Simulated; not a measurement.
```
CELL_PARAMETERS angstrom
     10.55841    -0.04501    -0.86684
     -0.02326     4.83243     0.00083
      0.47445     0.00058     5.79282
ATOMIC_POSITIONS crystal
  Sn 0.12372 0.50574 0.66642
  Sn 0.62629 0.49417 0.66642
  Sn 0.37500 0.50003 0.32873
  Sn 0.87499 0.50004 0.33364
  Zr 0.37497 0.00000 0.81688
  Sn 0.87499 0.00002 0.83545
  Sn 0.12561 0.00314 0.16793
  Sn 0.62441 0.99682 0.16794
  O  0.03963 0.22970 0.89278
  O  0.53934 0.22764 0.89532
  O  0.46016 0.77095 0.10630
  O  0.96095 0.77231 0.10807
  O  0.46244 0.71837 0.60840
  O  0.96041 0.73180 0.60709
  O  0.03943 0.27596 0.39223
  O  0.53621 0.25885 0.39807
  O  0.21066 0.77227 0.89538
  O  0.71039 0.77023 0.89282
  O  0.28982 0.22909 0.10624
  O  0.78903 0.22776 0.10804
  O  0.28758 0.28164 0.60836
  O  0.78959 0.26817 0.60705
  O  0.21381 0.74123 0.39816
  O  0.71057 0.72408 0.39228
```

Computed with PBE (plane waves to 420 eV, PAW). Spin–orbit coupling is left out. Its k-point mesh 2×4×4, Fermi–Dirac width 0.01 eV.

### Question
Give the composition and order of this alloy cell, and its volume, bond lengths and gap.

### Answer
A 24-atom cell of (Zr,Sn)O2 started in the monoclinic (baddeleyite) structure, site fractions Zr 0.125, Sn 0.875, short-range order -0.14 among the nearest mixed sites of the first mixed sublattice (0 is random, a negative value favours unlike neighbours), space group P2 at the end, its cell sheared by up to 10° against the end member's.
```
Quantity                                                                                                                                                                                                                            Result
--------------------------------------------------------  --------------------------------------------------------------------------------------------------------------------------------------------------------------------------------
volume per atom                                                                                                                                                                                                                   12.40 Å³
O–Sn bonds (within 1.22 times the sum of covalent radii)                                                                                                                                      2.098 Å on average, from 2.044 to 2.149 (42)
O–Zr bonds (within 1.22 times the sum of covalent radii)                                                                                                                                       2.121 Å on average, from 2.050 to 2.211 (6)
check of the structure type                               not passed: over a tenth of the atoms count other neighbours than the ideal type within 1.2 times their shortest bond (scaled by covalent radii), so no mixing enthalpy is given
PBE gap over the mesh and listed points off it                                                                                                                                                                                     1.55 eV
```
